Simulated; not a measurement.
The reference is Li in the bcc (W type) structure (space group Im-3m, No. 229).

```
CELL_PARAMETERS angstrom
     -1.71739     1.71739     1.71739
      1.71739    -1.71739     1.71739
      1.71739     1.71739    -1.71739
ATOMIC_POSITIONS crystal
  Li 0.00000 0.00000 0.00000
```

The other end (x = 1) is K in the bcc (W type) structure (space group Im-3m, No. 229): 73.57 Å³/atom, gap zero.

Computed with PBE (PAW; 420 eV plane waves; no spin-orbit coupling), earlier PAW set.

Before the change:

The space group is Im-3m (No. 229). The band gap comes out as zero. The volume per atom is 20.26 Å³.

Now apply this change: a fraction x = 0.5 of the Li sites is given to K, ordered in a cell of 4 atoms (starting symmetry Cmme) and fully relaxed.

Starting cell:

```
KLi
1.0
   -2.27203     2.27203    -2.27203
    2.27203    -2.27203    -2.27203
   -9.08811    -9.08811     0.00000
Li K
2 2
Direct
  0.00000   0.00000   0.00000
  0.50000   0.50000   0.75000
  0.00000   0.00000   0.50000
  0.50000   0.50000   0.25000
```

### Question
What happens to the mixing energy?

### Answer
The mixing energy comes out as +0.10 eV/atom (to 0.01 eV only: unlike meshes or grids).

### Question
What happens to the space group?

### Answer
The space group becomes P4/nmm (No. 129) (base: Im-3m (No. 229)).

### Question
Predict the new band gap.

### Answer
The band gap stays zero.

### Question
Estimate the effect on the volume per atom.

### Answer
The volume per atom rises by 24.415 Å³ to 44.68 Å³.

These are small ordered cells, not random alloys; other orderings at the same x differ. Whether these cells are dynamically stable was not tested. Under x(K) = 0.5, 4 atoms, Cmme the cell changed shape so far that it is another structure.
